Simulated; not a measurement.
The parent structure is AlP in the zinc blende structure (space group F-43m, No. 216; a = 5.508 Å). Axes: x, y, z lie along the cube axes.

All numbers come from PBE (PAW, no SOC).

The change: the cell is compressed by 0.66 % along y with no lateral relaxation; the atoms relax in the strained cell.

**Question.** Predict the stress tensor and what it implies for the stiffness.

**Answer.** Stress of the strained cell less that of the base (GPa, compression positive):
```
   0.41    0.00    0.00
   0.00    0.83    0.00
   0.00    0.00    0.41
```

Then −Δσ_ii/ε with ε = -0.0066 gives relaxed-ion elastic constants: C22 ≈ 126 GPa, C12 ≈ 63 GPa and C23 ≈ 63 GPa.

Stability against distortions was not tested.
